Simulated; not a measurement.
```yaml
crystal:
  lattice:
    - [0.00181, 6.35205, 6.35227]
    - [6.35408, 0.00000, 6.35408]
    - [6.35524, 6.35502, -0.00117]
  atoms:
    - { symbol: Sn, position: [0.98401, 0.00554, 0.00491] }
    - { symbol: Pb, position: [0.98394, 0.00527, 0.50553] }
    - { symbol: Sn, position: [0.98401, 0.50554, 0.00491] }
    - { symbol: Pb, position: [0.98394, 0.50527, 0.50553] }
    - { symbol: Pb, position: [0.51693, 0.99409, 0.99488] }
    - { symbol: Pb, position: [0.51590, 0.99497, 0.49416] }
    - { symbol: Pb, position: [0.51693, 0.49409, 0.99488] }
    - { symbol: Pb, position: [0.51590, 0.49497, 0.49416] }
    - { symbol: Te, position: [0.24697, 0.25267, 0.24768] }
    - { symbol: Te, position: [0.24444, 0.25017, 0.75522] }
    - { symbol: Te, position: [0.24697, 0.75267, 0.24768] }
    - { symbol: Te, position: [0.24444, 0.75017, 0.75522] }
    - { symbol: Se, position: [0.75528, 0.25020, 0.24431] }
    - { symbol: Se, position: [0.75253, 0.24709, 0.75330] }
    - { symbol: Se, position: [0.75528, 0.75020, 0.24431] }
    - { symbol: Se, position: [0.75253, 0.74709, 0.75330] }
```

The mixing enthalpy is taken against the end members in the rock salt type (which need not be the stable form of SnSe), relaxed in the same cell and mesh, with SnSe and SnTe held in the symmetric form, which may not be a minimum.

Computed with PBE (plane waves to 420 eV, PAW). Scalar-relativistic, without spin–orbit coupling; with elements this heavy it can move edges by tenths of an eV. Its k-point mesh 4×4×4, Fermi–Dirac width 0.01 eV.

Task: Give the composition and order of this alloy cell, and its volume, bond lengths, mixing enthalpy and gap.

Result: A 16-atom cell of (Pb,Sn)(Se,Te) started in the rock salt structure, site fractions Pb 0.750, Sn 0.250, Se 0.500, Te 0.500, short-range order -0.11 among nearest cation sites and 0 among nearest anion sites (0 is the value of a random mix, a negative value favours unlike neighbours; the anions are not random all the same, since Se and Te fill alternate layers, which gives -1 among second-nearest anion sites), space group Pm at the end.
- volume per atom: 32.06 Å³
- Pb–Se bonds (within 1.22 times the sum of covalent radii): 3.121 Å on average, from 3.100 to 3.152 (18)
- Pb–Te bonds (within 1.22 times the sum of covalent radii): 3.259 Å on average, from 3.242 to 3.282 (18)
- Sn–Te bonds (within 1.22 times the sum of covalent radii): 3.211 Å on average, from 3.210 to 3.214 (6)
- Se–Sn bonds (within 1.22 times the sum of covalent radii): 3.076 Å on average, from 3.071 to 3.078 (6)
- mixing enthalpy per site of the first mixed sublattice: 20 meV
- departure of the mean lattice parameter from Vegard's line: under 0.15 %, inside the noise of the relaxations
- PBE gap over the mesh and listed points off it: 0.25 eV
